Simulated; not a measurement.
KRhO3 (Pm-3m, No. 221; start mp-975134) was calculated with PBEsol (PAW).

Numerical settings: plane-wave cutoff 520 eV, 14×14×14 k mesh, Fermi–Dirac smearing 0.05 eV, spin-polarised with ferromagnetic order, scalar-relativistic PAW data made under PBE.

Cell (relaxed with PBEsol):

```cif
data_KO3Rh
_chemical_formula_sum 'K1 Rh1 O3'
_space_group_name_H-M_alt 'Pm-3m'
_space_group_IT_number 221
_space_group_name_Hall '-P 4 2 3'
_cell_length_a 3.89218
_cell_length_b 3.89218
_cell_length_c 3.89218
_cell_angle_alpha 90.000
_cell_angle_beta 90.000
_cell_angle_gamma 90.000
loop_
_atom_site_label
_atom_site_type_symbol
_atom_site_symmetry_multiplicity
_atom_site_Wyckoff_symbol
_atom_site_fract_x
_atom_site_fract_y
_atom_site_fract_z
_atom_site_occupancy
K1 K 1 a 0.00000 0.00000 0.00000 1
Rh1 Rh 1 b 0.50000 0.50000 0.50000 1
O1 O 3 c 0.00000 0.50000 0.50000 1
```

**Question.** Give the computed magnetic moment (largest site, within a sphere).

**Answer.** 
- magnetic moment (largest site, within a sphere) = 0.71 μB

Note: the magnetic order was assumed, not searched for or taken from measurement; functionals without U or exact exchange can leave correlated insulators metallic, so the missing gap need not be real.

Moments are spin moments.

Static lattice: no zero-point or thermal effects.

It cost roughly 70 core-seconds of CPU time.

A start named mp-… is a Materials Project structure, which can be a computed phase never made.
